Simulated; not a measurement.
Consider this model of amorphous Hf18O35F2. The frame is taken from the quench, at a set temperature of 300 K (mean kinetic temperature of the stretch 358 K), run with the CHGNet potential and a short-range wall. O and F atoms were pushed apart under 1.9 Å during the dynamics, to hinder bonds among them. The volume is set by the preparation, not predicted. It is a model cell: composition and starting density were chosen by hand, and all elements were melted together. The stretch lasted under a few ps.

```xyz
55
Lattice="8.9330 0.0000 0.0000 0.0000 8.9330 0.0000 0.0000 0.0000 8.9330" Properties=species:S:1:pos:R:3 pbc="T T T"
Hf     8.2272     5.5435     4.2039
Hf     7.0991     4.3445     7.4242
Hf     1.3090     3.8541     0.9013
Hf     7.4306     3.0216     2.0397
Hf     8.8964     0.3389     4.1003
Hf     8.4823     1.1983     8.1563
Hf     1.9723     0.8876     1.4211
Hf     2.7103     1.9523     4.8446
Hf     4.8187     4.4539     4.7297
Hf     5.7739     7.6624     0.0200
Hf     4.3733     4.8153     0.9383
Hf     0.2093     6.7973     1.1138
Hf     5.1060     1.0031     2.8578
Hf     5.9533     7.6106     5.7742
Hf     2.6066     8.3392     7.1461
Hf     5.0230     1.6190     7.8035
Hf     2.9607     6.8088     3.1309
Hf     1.5644     4.6051     6.8750
O      4.4568     2.5052     3.9688
O      0.0979     1.8413     1.1856
O      7.3021     1.3802     3.1577
O      8.8284     5.0490     8.6864
O      1.9043     6.4779     6.9243
O      2.9675     4.2061     8.5308
O      2.7469     2.6882     1.5629
O      1.1568     6.2243     3.8237
O      6.5429     5.6497     5.9143
O      3.4284     0.6217     8.7617
O      3.7469     4.9148     2.9246
O      8.7622     4.4616     5.9111
O      5.4888     8.7241     4.2687
O      4.6822     6.8643     1.4935
O      7.8138     7.8691     0.0541
O      5.5809     3.4181     1.4445
O      3.7514     1.0382     6.2964
O      2.7084     3.8264     5.4358
O      4.3016     6.4720     4.7247
O      0.0077     4.3057     2.4234
O      6.6462     4.0940     3.7430
O      0.6009     8.4002     2.4387
O      5.7357     0.6384     0.8199
O      1.1472     8.9153     8.5340
O      4.5407     7.4790     7.2779
O      1.3894     1.6314     3.4884
O      5.4915     3.2587     6.5317
O      2.0523     5.9534     1.2373
O      7.0777     2.6710     8.5169
O      3.3375     8.9047     2.7017
O      0.9065     2.7847     7.8800
O      7.8964     7.6031     4.7705
O      1.6126     0.1129     5.4960
O      6.4058     0.2683     7.2737
O      5.9095     5.4956     8.6845
F      7.5854     6.5044     2.3983
F      8.3636     1.4077     6.0658
```

These are PBE, scalar-relativistic without spin-orbit coupling (plane waves to 420 eV, PAW) values and carry that method's errors. Sampling: the zone centre alone; Fermi-Dirac width 0.02 eV; no spin polarisation.

What static pressure (without the ions' kinetic part) does the frame have on this sampling and cutoff?

1.22 GPa

Give the DFT forces beside those of the CHGNet potential, and the mean absolute difference of the components.


```
atom     Fx     Fy     Fz  Fx CHGNet  Fy CHGNet  Fz CHGNet
----  -----  -----  -----  ---------  ---------  ---------
Hf1    0.33  -0.06   1.25      -0.05       0.06       0.90
Hf2    0.25   1.23  -0.42       0.19       1.22      -0.21
Hf3    0.52  -0.60  -1.26       0.63      -0.34      -1.53
Hf4   -0.74  -0.45   0.44      -0.99      -0.64       0.39
Hf5   -0.82  -0.29   1.36      -0.82      -0.26       1.09
Hf6   -0.29  -0.28  -0.65      -0.03      -0.08      -0.58
Hf7    0.67  -0.59  -0.49       0.37      -0.59      -0.26
Hf8    0.75  -0.88   0.86       0.56      -0.81       0.69
Hf9    1.02   0.04  -0.37       0.82       0.04      -0.68
Hf10  -0.45   0.21   0.84      -0.48      -0.07       0.63
Hf11  -1.28   1.45   0.57      -1.18       0.81       0.62
Hf12  -1.08   0.42  -0.50      -0.79       0.50      -0.35
Hf13   1.51  -0.55  -1.65       1.17      -0.20      -1.23
Hf14  -0.72   0.34  -1.43      -0.45       0.10      -0.97
Hf15  -0.10   0.50   0.03      -0.19       0.49      -0.18
Hf16   0.21   0.23   0.69       0.14       0.01       0.53
Hf17   0.83  -1.28   0.13       0.70      -1.18       0.02
Hf18   0.47  -0.60   0.88       0.42      -0.80       1.00
O19   -0.70  -0.51   0.11      -0.53      -0.52      -0.04
O20   -0.18   1.17  -0.66      -0.01       1.06      -0.76
O21   -0.27   0.12   0.32      -0.20       0.10       0.32
O22   -0.01   0.69   0.11      -0.05       0.76       0.08
O23    0.08   1.05   0.29       0.03       0.89       0.27
O24    0.16   0.68  -1.04       0.01       0.76      -0.81
O25    0.21  -0.30   0.28       0.10      -0.26       0.36
O26    0.43   0.01   0.19       0.46       0.07       0.01
O27   -0.68   0.37  -0.89      -0.69       0.39      -0.82
O28    0.35   0.18   0.06       0.24       0.16       0.03
O29    0.29  -0.34   0.25       0.32      -0.04       0.43
O30   -0.86   0.10  -0.31      -0.83       0.19      -0.31
O31    0.03   0.19   0.11      -0.02       0.05       0.12
O32   -0.59   0.03   0.09      -0.37       0.16      -0.06
O33   -0.06  -0.31  -0.14       0.14      -0.15      -0.01
O34   -0.02  -1.62   0.32       0.28      -1.16       0.14
O35    0.92  -0.04   0.62       0.93       0.04       0.57
O36    0.61   0.52   0.15       0.55       0.47       0.08
O37   -0.08   0.30   0.41       0.08       0.06       0.29
O38   -0.27   0.47   0.34      -0.31       0.32       0.42
O39    0.44   0.97   0.09       0.57       1.14       0.23
O40    0.72  -1.05  -1.66       0.67      -1.10      -1.48
O41   -0.18   0.20   1.08      -0.20       0.02       0.97
O42   -0.26  -1.10   0.46      -0.33      -0.77       0.34
O43    0.18  -0.06   0.57       0.33       0.26       0.55
O44   -1.10   0.81  -0.77      -0.66       0.84      -0.73
O45   -0.15   0.65   0.40      -0.06       0.45       0.38
O46   -0.09   0.58   0.35      -0.59       0.39       0.47
O47   -0.01  -0.66   0.31       0.10      -0.70       0.24
O48   -0.27  -0.23   0.26      -0.30      -0.15       0.13
O49   -0.23  -0.26   0.24      -0.34      -0.29       0.40
O50   -0.34  -0.67   0.52      -0.25      -0.73       0.63
O51   -0.24   0.04  -0.30      -0.28      -0.06      -0.09
O52    0.19  -0.47  -0.58       0.00      -0.33      -0.61
O53    1.24  -0.30  -1.11       1.15      -0.17      -1.13
F54   -0.43  -0.05  -0.45      -0.04      -0.26      -0.33
F55    0.07  -0.03  -0.30       0.10      -0.13      -0.18
```
(forces in eV/Å)
Mean absolute difference 0.138 eV/Å against an r.m.s. DFT component of 0.63 eV/Å.
